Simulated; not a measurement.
# KI, pressure series

Start from KI in the rock salt structure (space group Fm-3m, No. 225; a = 7.1813 Å).

Cell and atoms are relaxed at each pressure.

Method: PBE (PAW; 420 eV plane waves; no spin-orbit coupling).

Notes on the quantities. enthalpy: H = E + PV relative to the base's energy.

```json
[
 {"case": "base", "band gap": "3.86 eV", "gap character": "direct at Γ", "enthalpy": "–", "electron mass": "0.34 mₑ (at Γ)"},
 {"case": "pressure −1 GPa", "band gap": "3.59 eV", "gap character": "direct at Γ", "enthalpy": "-0.31 eV/atom", "electron mass": "0.37 mₑ (at Γ)"},
 {"case": "pressure 3 GPa", "band gap": "4.31 eV", "gap character": "direct at Γ", "enthalpy": "+0.78 eV/atom", "electron mass": "0.31 mₑ (at Γ)"},
 {"case": "pressure 7 GPa", "band gap": "4.33 eV", "gap character": "indirect, Γ → X", "enthalpy": "+1.68 eV/atom", "electron mass": "1.2 mₑ along k, 0.35 mₑ across (at X)"},
 {"case": "pressure 15 GPa", "band gap": "3.78 eV", "gap character": "indirect, Γ → X", "enthalpy": "+3.24 eV/atom", "electron mass": "1.2 mₑ along k, 0.31 mₑ across (at X)"},
 {"case": "pressure 30 GPa", "band gap": "2.99 eV", "gap character": "indirect, Γ → X", "enthalpy": "+5.73 eV/atom", "electron mass": "1.2 mₑ along k, 0.26 mₑ across (at X)"},
 {"case": "pressure 50 GPa", "band gap": "2.14 eV", "gap character": "indirect, Γ → X", "enthalpy": "+8.60 eV/atom", "electron mass": "1.2 mₑ along k, 0.22 mₑ across (at X)"},
 {"case": "pressure 75 GPa", "band gap": "1.27 eV", "gap character": "indirect, Γ → X", "enthalpy": "+11.75 eV/atom", "electron mass": "1.2 mₑ along k, 0.17 mₑ across (at X)"},
 {"case": "pressure 100 GPa", "band gap": "0.51 eV", "gap character": "indirect, Γ → X", "enthalpy": "+14.60 eV/atom", "electron mass": "1.2 mₑ along k, 0.12 mₑ across (at X)"}
]
```

With I present, leaving out spin-orbit coupling can change the band edges. Load acts through the strain it causes; cell and atoms are relaxed under it. Masses are band curvatures over ±0.01 Å⁻¹ around the edge. Along k means along the line from Γ to the band edge. No phonon test of stability was made. No other phases were tried under pressure: every row keeps the rock salt structure, though real KI changes to the CsCl structure under modest pressure, so the compressed rows describe a hypothetical rock salt KI.
